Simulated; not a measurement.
# Computed paths: Al vacancy in TiAl (P4/mmm), neutral cell

Defect: Al vacancy in TiAl (P4/mmm), neutral cell. These are PBE, PAW (plane waves to 420 eV) values and carry that method's errors.

Cell of 36 host sites held at the relaxed PBE lattice; a 2×2×2 k-point mesh shifted by half a step; Fermi-Dirac width 0.10 eV, spin-restricted; finite-size errors left in. No zero-point or tunnelling terms. Forms of the defect that were not tried may lie lower.

Barriers: single points on a 4×4×4 k-point mesh shifted by half a step at the bands' geometries (they differ from the bands' own by up to 0.16 eV, and are uncertain by about as much).

```csv
Route,Start site over the lowest site run (eV),Hop (Å),Forward barrier (eV),Backward barrier (eV),Neighbours at the start,Neighbours at the saddle,Saddle order,"Forward, on the band's own sampling (eV)"
"Ti moves across to the other sublattice, leaving an antisite beside a new vacancy",0.00,2.75,0.85,0.65,"4 Al at 2.84, Al at 2.85, 2 Al at 2.87; 2 Ti at 2.82, 2 Ti at 2.84 Å","2 Al at 2.67, Al at 3.02, Al at 3.14; 2 Ti at 2.58, Ti at 2.97, Ti at 3.27 Å","not checked, on a symmetry element",1.00
a nearby Al atom hops onto the vacant site,0.00,2.87,1.14,1.14,"Al at 2.78, 2 Al at 2.82; 8 Ti at 2.87 Å","2 Al at 3.08, 2 Al at 3.09; 4 Ti at 2.68 Å","not checked, on a symmetry element",1.24
```

Paths come from climbing-image nudged elastic band runs. Of the routes that converged and passed our checks, the lowest saddle point lies 0.85 eV above the lowest of the sites run (Ti moves across to the other sublattice, leaving an antisite beside a new vacancy); other sites, such as split forms, and other routes may lie lower. A band can be held on a symmetry element, so unchecked saddle points there may be too high.

The whole set of runs took roughly 0.8 core-hours.
